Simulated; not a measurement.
**Sensitivity of a calculation on the (001) slab of CaO (cut from a parent of space group no. 225; 8 atoms in the cell) to its settings**

```
CaO
1.0
    3.34237     0.00000     0.00000
   -3.34237     3.34237     0.00000
    0.00000     0.00000    21.21070
Ca O
4 4
Direct
  0.00000   0.00000   0.44334
  0.00000   0.50000   0.33002
  0.00000   0.00000   0.66998
  0.00000   0.50000   0.55666
  0.00000   0.50000   0.44334
  0.00000   0.00000   0.33002
  0.00000   0.50000   0.66998
  0.00000   0.00000   0.55666
```

Base run A: PBE, PAW files, self-consistent single point.

Its settings: kpoints.mp_grid.grid = 9 9 1; hamiltonian.xc = pbe; hamiltonian.pseudopotentials = {kind: paw} (the program's default PAW files); scf.occupations.method = methfessel_paxton; scf.occupations.width = 0.0073 Ry.

The starting cell comes from a database of computed structures (which also holds hypothetical and non-ambient phases and stackings), without a prior relaxation at this level. The slab is cut from that crystal, and its faces are unrelaxed. Its lattice was rescaled in the plane by a random factor within 2.5 % of one. Spin polarisation is off, though cut faces can carry moments; a gap of a slab can lie between surface states.

ΔF is the free energy per atom less that of run A. A dash stands where there is no value to compare (another energy zero or no entropy term, no result, no spin, no clean gap, or a mesh too coarse for one). Absolute energies have different zeros for different potentials, functionals, Hubbard and dispersion terms and are not compared across them.

Runs:
- B: vacuum of 15 angstrom (first run: 14 Å)
- C: crystal.symmetry.detect: default → false
- D: kpoints.mp_grid.grid: 9 9 1 → 8 8 1
- E: scf.convergence.dr2_threshold: default (1e-07 eV) → 1e-08 eV
- F: 2 x 1 x 1 supercell, mesh divided and rounded up; kpoints.mp_grid.grid: 9 9 1 → 5 9 1
- G: hamiltonian.xc: pbe → lda [LDA (PW92), on PAW files made with PBE]
- H: crystal.periodic: default → 1 1 0
- I: scf.mixing.preconditioner: default (the program chose Resta) → kerker; scf.mixing.q_tf: default → 0.5

| run | ΔF (meV/atom) | largest force (eV/Å) | gap on the mesh (eV) | k-points | valence electrons |
|---|---|---|---|---|---|
| A | 0.00 | 0.152 | 2.922 | 15 | 64 |
| B | 0.01 | 0.152 | 2.931 | 15 | 64 |
| C | 0.00 | 0.152 | 2.922 | 41 | 64 |
| D | 0.01 | 0.152 | 2.922 | 15 | 64 |
| E | 0.00 | 0.152 | 2.922 | 15 | 64 |
| F | 0.00 | 0.152 | 2.922 | 23 | 128 |
| G | – | 0.408 | 3.077 | 15 | 64 |
| H | 0.00 | 0.152 | 2.945 | 15 | 64 |
| I | 0.00 | 0.152 | 2.922 | 15 | 64 |

Run H against A: The free energy is nearly the same (within 1 meV/atom), the largest force stays at 0.152 eV/Å and the gap on the mesh goes from 2.922 to 2.945 eV.

Run B against A: The free energy is nearly the same (within 1 meV/atom), the largest force stays at 0.152 eV/Å and the gap on the mesh moves little (2.922 to 2.931 eV).

Keys are those of the program.
